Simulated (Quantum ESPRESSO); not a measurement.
## Worked example: self-consistent single point of a (001) slab of SiO2 (cut from a parent of space group no. 194; 12 atoms in the cell) in Quantum ESPRESSO

Method of the run: PBE, PseudoDojo standard norm-conserving (PBE) pseudopotentials (plane waves; Quantum ESPRESSO).

This input was run:

```fortran
&control
 calculation = 'scf'
 outdir = './out'
 pseudo_dir = './'
 tprnfor = .true.
 tstress = .true.
/
&system
 ibrav = 0
 nat = 12
 ntyp = 2
 ecutwfc = 85
 occupations = 'smearing'
 smearing = 'fermi-dirac'
 degauss = 0.0073499
/
&electrons
 conv_thr = 1.0d-10
 mixing_beta = 0.3
 mixing_mode = 'local-TF'
/
ATOMIC_SPECIES
Si    28.0850  Si.upf
O     15.9990  O.upf
ATOMIC_POSITIONS angstrom
Si    0.0000000000    2.9167734466   14.7152018576
Si    2.5259999019    1.4583867233   10.5801949952
Si    0.0000000000    2.9167734466    9.5546945760
Si    2.5259999019    1.4583867233   13.6897014384
O     0.0000000000    2.9167734466    7.9999981424
O     2.5259999019    1.4583867233   12.1350050048
O     2.5259999019    0.0000000000   14.2024970784
O     1.2629999509    2.1875800850   10.0674902160
O     3.7889998528    2.1875800850   14.2024970784
O     2.5259999019    0.0000000000   10.0674902160
O     1.2629999509    2.1875800850   14.2024970784
O     3.7889998528    2.1875800850   10.0674902160
K_POINTS automatic
5 5 1  0 0 0
CELL_PARAMETERS angstrom
   5.0519998038     0.0000000000     0.0000000000
  -2.5259999019     4.3751601700     0.0000000000
   0.0000000000     0.0000000000    22.7152000000
```

The program printed (abridged):

```
     Message from routine setup:
     using ibrav=0 with symmetry is DISCOURAGED, use correct ibrav instead
     G-vector sticks info
     --------------------
     sticks:   dense  smooth     PW     G-vecs:    dense   smooth      PW
     Sum        2125    2125    583               358343   358343   51125

     bravais-lattice index     =            0
     lattice parameter (alat)  =       9.5469  a.u.
     unit-cell volume          =    3388.2110 (a.u.)^3
     number of atoms/cell      =           12
     number of atomic types    =            2
     number of electrons       =        64.00
     number of Kohn-Sham states=           38
     kinetic-energy cutoff     =      85.0000  Ry
     charge density cutoff     =     340.0000  Ry
     scf convergence threshold =      1.0E-10
     mixing beta               =       0.3000
     number of iterations used =            8  local-TF  mixing
     Exchange-correlation= PBE
                           (   1   4   3   4   0   0   0)

     crystal axes: (cart. coord. in units of alat)
               a(1) = (   1.000000   0.000000   0.000000 )
               a(2) = (  -0.500000   0.866025   0.000000 )
               a(3) = (   0.000000   0.000000   4.496279 )

     reciprocal axes: (cart. coord. in units 2 pi/alat)
               b(1) = (  1.000000  0.577350 -0.000000 )
               b(2) = (  0.000000  1.154701  0.000000 )
               b(3) = (  0.000000 -0.000000  0.222406 )

     ./Si.upf
     Pseudo is Norm-conserving + core correction, Zval =  4.0
     Using radial grid of 1510 points,  6 beta functions with:

     ./O.upf
     Pseudo is Norm-conserving + core correction, Zval =  6.0
     Using radial grid of  936 points,  5 beta functions with:

     atomic species   valence    mass     pseudopotential
     Si                4.00    28.08500     Si( 1.00)
     O                 6.00    15.99900     O ( 1.00)

      6 Sym. Ops. (no inversion) found

   Cartesian axes

     site n.     atom                  positions (alat units)
         1        Si     tau(   1) = (   0.0000000   0.5773503   2.9127479  )
         2        Si     tau(   2) = (   0.5000000   0.2886751   2.0942588  )
         3        Si     tau(   3) = (   0.0000000   0.5773503   1.8912698  )
         4        Si     tau(   4) = (   0.5000000   0.2886751   2.7097589  )
         5        O      tau(   5) = (   0.0000000   0.5773503   1.5835310  )
         6        O      tau(   6) = (   0.5000000   0.2886751   2.4020201  )
         7        O      tau(   7) = (   0.5000000   0.0000000   2.8112624  )
         8        O      tau(   8) = (   0.2500000   0.4330127   1.9927733  )
         9        O      tau(   9) = (   0.7500000   0.4330127   2.8112624  )
        10        O      tau(  10) = (   0.5000000   0.0000000   1.9927733  )
        11        O      tau(  11) = (   0.2500000   0.4330127   2.8112624  )
        12        O      tau(  12) = (   0.7500000   0.4330127   1.9927733  )

     number of k points=     5  Fermi-Dirac smearing, width (Ry)=  0.0073
                       cart. coord. in units 2pi/alat
        k(    1) = (   0.0000000   0.0000000   0.0000000), wk =   0.0800000
        k(    2) = (   0.0000000   0.2309401   0.0000000), wk =   0.4800000
        k(    3) = (   0.0000000   0.4618802   0.0000000), wk =   0.4800000
        k(    4) = (   0.2000000   0.3464102   0.0000000), wk =   0.4800000
        k(    5) = (   0.2000000   0.5773503   0.0000000), wk =   0.4800000

     Dense  grid:   358343 G-vectors     FFT dimensions: (  60,  60, 256)

     Initial potential from superposition of free atoms

     starting charge      63.9975, renormalised to      64.0000

     negative rho (up, down):  1.937E-05 0.000E+00

     Self-consistent Calculation

     iteration #  1     ecut=    85.00 Ry     beta= 0.30
     Davidson diagonalization with overlap
     ethr =  1.00E-02,  avg # of iterations =  3.4

     negative rho (up, down):  5.873E-04 0.000E+00

     total energy              =    -299.50962504 Ry
     estimated scf accuracy    <       5.24715786 Ry

     iteration #  2     ecut=    85.00 Ry     beta= 0.30
     Davidson diagonalization with overlap
     ethr =  8.20E-03,  avg # of iterations =  1.0

     negative rho (up, down):  5.369E-03 0.000E+00

     total energy              =    -298.72820019 Ry
     estimated scf accuracy    <       2.92866237 Ry

     iteration #  3     ecut=    85.00 Ry     beta= 0.30
     Davidson diagonalization with overlap
     ethr =  4.58E-03,  avg # of iterations =  2.0

     negative rho (up, down):  6.924E-03 0.000E+00

     total energy              =    -299.05606413 Ry
     estimated scf accuracy    <       0.26532434 Ry

   [... 29 blocks of this kind left out ...]

     iteration # 33     ecut=    85.00 Ry     beta= 0.30
     Davidson diagonalization with overlap
     ethr =  2.78E-13,  avg # of iterations =  2.0

     negative rho (up, down):  7.613E-07 0.000E+00

     total energy              =    -299.03126193 Ry
     estimated scf accuracy    <          1.3E-10 Ry

     iteration # 34     ecut=    85.00 Ry     beta= 0.30
     Davidson diagonalization with overlap
     ethr =  1.97E-13,  avg # of iterations =  2.0

     End of self-consistent calculation

          k = 0.0000 0.0000 0.0000 ( 44627 PWs)   bands (ev):

   -26.0798 -24.1759 -24.1759 -24.1618 -23.2036 -21.8834 -21.8834 -19.4866
   -16.2963 -13.9889 -12.6144 -12.6144 -11.8664 -10.4078 -10.4078 -10.0066
    -9.2493  -9.2493  -8.1713  -8.1713  -7.6110  -7.1394  -7.1394  -6.8310
    -6.8310  -6.5522  -5.4243  -5.4243  -4.7266  -4.2712  -3.4510  -3.3106
    -3.3106   0.9167   1.3565   2.6333   2.8675   2.8675

          k = 0.0000 0.2309 0.0000 ( 44802 PWs)   bands (ev):

   -25.9613 -24.4309 -24.1812 -24.0478 -23.1582 -22.0742 -21.8888 -19.4595
   -15.9591 -13.7388 -12.8370 -12.5119 -11.7975 -10.5217 -10.3077  -9.9377
    -9.3314  -9.1705  -8.3994  -8.2033  -7.6050  -7.2136  -7.1744  -6.9893
    -6.8654  -6.7293  -5.7219  -5.4692  -4.6675  -4.5807  -3.3994  -3.3006
    -3.2857   1.1065   1.6253   2.6194   3.0775   3.1266

   [... 3 blocks of this kind left out ...]

     the Fermi energy is    -3.2077 ev

!    total energy              =    -299.03126194 Ry
     estimated scf accuracy    <          5.9E-11 Ry
     smearing contrib. (-TS)   =      -0.02192101 Ry
     internal energy E=F+TS    =    -299.00934093 Ry

     The total energy is F=E-TS. E is the sum of the following terms:
     one-electron contribution =   -2209.26022279 Ry
     hartree contribution      =    1121.23341008 Ry
     xc contribution           =     -81.29722586 Ry
     ewald contribution        =     870.31469764 Ry

     convergence has been achieved in  34 iterations

     Forces acting on atoms (cartesian axes, Ry/au):

     atom    1 type  1   force =     0.00000000    0.00000000    0.08583227
     atom    2 type  1   force =     0.00000000    0.00000000   -0.06678853
     atom    3 type  1   force =     0.00000000    0.00000000   -0.07211485
     atom    4 type  1   force =     0.00000000    0.00000000   -0.07438094
     atom    5 type  2   force =     0.00000000    0.00000000   -0.11441087
     atom    6 type  2   force =     0.00000000   -0.00000000    0.06817133
     atom    7 type  2   force =     0.00000000   -0.01221318    0.02252148
     atom    8 type  2   force =     0.01688973   -0.00975129    0.03537572
     atom    9 type  2   force =     0.01057692    0.00610659    0.02252148
     atom   10 type  2   force =     0.00000000    0.01950258    0.03537572
     atom   11 type  2   force =    -0.01057692    0.00610659    0.02252148
     atom   12 type  2   force =    -0.01688973   -0.00975129    0.03537572

     Total force =     0.217170     Total SCF correction =     0.000017

          total   stress  (Ry/bohr**3)                   (kbar)     P=       82.46
   0.00062276   0.00000000   0.00000000           91.61        0.00        0.00
   0.00000000   0.00062276   0.00000000            0.00       91.61        0.00
   0.00000000   0.00000000   0.00043618            0.00        0.00       64.16

   JOB DONE.
```

The run converged in 34 iterations.

The starting cell comes from a database of published, mostly measured structures (it also holds non-ambient and calculated ones), without a prior relaxation at this level. The slab is cut from that crystal, and its faces are unrelaxed. Spin polarisation is off, though cut faces can carry moments; the slab shows no gap. The two faces of this cut differ, and no dipole correction was used. Forces in this geometry exceed 1 eV/Å.

Cost on one core of a shared machine: roughly 10 min.
